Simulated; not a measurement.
Take MgTe in the wurtzite structure (space group P6_3mc, No. 186; a = 4.577 Å, c = 7.456 Å) as the base.

Structures relaxed with r2SCAN, no SOC.

Base:

Simulated powder pattern, Co Kα, λ = 1.79026 Å (kinematic, ideal powder, no thermal factors, no anomalous dispersion; the 14 strongest lines at most, above 2 %, up to 2θ = 90°):

```csv
2θ (°),I/Imax (%),hkl
26.10,45,(100)
27.78,37,(002)
29.64,100,(101)
38.49,24,(102)
46.05,40,(110)
50.31,42,(103)
54.64,35,(112)
55.73,17,(201)
70.58,16,(203)
75.10,15,(211)
76.54,8.0,(114)
79.78,11,(105)
85.30,7.1,(300)
88.48,18,(213)
```

After one change:

Simulated powder pattern, Co Kα, λ = 1.79026 Å (kinematic, ideal powder, no thermal factors, no anomalous dispersion; the 14 strongest lines at most, above 2 %, up to 2θ = 90°):

```csv
2θ (°),I/Imax (%)
28.71,46
30.43,37
32.58,100
42.33,23
50.85,38
55.45,40
59.44,6.0
60.43,33
61.71,16
78.56,15
83.96,15
85.40,8.0
89.08,11
89.89,5.9
```

Problem. Name the change that was made.
A. pressure 9 GPa
B. pressure 18 GPa
C. pressure 60 GPa
D. pressure 30 GPa

Solution. B, pressure 18 GPa. Its volume per atom is 25.68 Å³ against 33.81 Å³, and its space group is P6_3mc (No. 186).

A case with no gap was solved on a k-mesh chosen for an insulator, which is coarse for it. From pressure 60 GPa on, the axis ratios lie over 15 % from the base's, so the cell there is far from its starting form. Load acts through the strain it causes; cell and atoms are relaxed under it. No phonon test of stability was made. Tetrahedral semiconductors of this kind turn to denser phases somewhere between about 1 and 50 GPa; those were not computed, so compressed cells here can lie past the real transition. The final runs are not spin-polarised.
